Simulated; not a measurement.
# A computed series for CsPbBr3: response to strain

The reference is CsPbBr3 in the cubic perovskite structure (space group Pm-3m, No. 221; a = 5.770 Å). Axes: x, y, z lie along the cube axes.

Strains are applied to the cell and any free atomic positions relax; under biaxial strain the out-of-plane vector relaxes too.

Method: LDA/PAW, spin-orbit coupling left out.

Notes on the quantities. pressure: mean of the normal stresses, compression positive.

```tsv
variant	ratio −ε⊥/ε∥	pressure
base	–	0.00 GPa
biaxial strain −3.00 %, plane normal [001], relaxed out of plane	0.24	1.65 GPa
biaxial strain −2.40 %, plane normal [001], relaxed out of plane	0.24	1.27 GPa
biaxial strain −1.80 %, plane normal [001], relaxed out of plane	0.24	0.92 GPa
biaxial strain −1.20 %, plane normal [001], relaxed out of plane	0.23	0.59 GPa
biaxial strain −0.60 %, plane normal [001], relaxed out of plane	–	0.28 GPa
```

No phonon test of stability was made. Many cubic perovskites are stable only at high temperature; tilts and polar distortions were not tested. This is not the structure that CsPbBr3 has at room temperature and ambient pressure.
